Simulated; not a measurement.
The parent structure is LiF in the rock salt structure (space group Fm-3m, No. 225).

```xyz
2
Lattice="0.0000 2.0340 2.0340 2.0340 0.0000 2.0340 2.0340 2.0340 0.0000" Properties=species:S:1:pos:R:3 pbc="T T T"
Li     0.0000     0.0000     0.0000
F      2.0340     2.0340     2.0340
```

Cartesian axes are those of the cell as printed.

Level of theory: Kohn–Sham DFT with the PBE functional, run with PAW and 420 eV plane waves, no spin-orbit coupling.

Base values:

| Quantity | Result |
|---|---|
| Electron mass | 0.86 mₑ (at Γ) |
| Pressure | 0.00 GPa |
| Band gap | 8.83 eV |

Perturbation: biaxial strain +0.42 %, plane normal [111], relaxed out of plane (Cartesian); in-plane vectors clamped, the third vector and the atoms free.

Task: What happens to the electron mass, pressure, energy relative to the base and band gap?

Result: The electron mass is still 0.86 mₑ (at Γ); the pressure (mean of the normal stresses, compression positive) goes from zero to -0.45 GPa; the energy stays essentially unchanged; the band gap decreases by 0.08 eV (8.83 eV → 8.75 eV).

Effective masses come from finite differences of ±0.01 Å⁻¹. Stability against distortions was not tested.
